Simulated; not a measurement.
A 40-atom cell of (In,Ga)2O3 started in the bixbyite structure, site fractions In 0.125, Ga 0.875, short-range order +0.05 in the first shell of the mixed sites (0 is random, a negative value favours unlike neighbours), space group P1 at the end. The mixed sublattice has 16 sites.

The mixing enthalpy is taken against the end members in the bixbyite type (which need not be the stable form of Ga2O3), relaxed in the same cell and mesh.

Method: PBE (plane waves to 420 eV, PAW). No spin–orbit coupling; PBE gaps are too small against experiment. Its k-point mesh 3×3×3, Fermi–Dirac width 0.01 eV.

| cell | energy at zero smearing (eV) |
|---|---|
| In2O3 | -103187.004 |
| Ga2O3 | -74159.163 |
| Ga7InO12 | -77786.945 |

Question: Work out the mixing enthalpy per mixed site and the interaction parameter Ω of a regular solution.

Answer: With x = 14/16 of the second end member, ΔH = [-77786.945 − 2/16 × (-103187.004) − 14/16 × (-74159.163)] / 16 = 44 meV against the separate end members. Ω = ΔH / x(1 − x) = 399 meV.
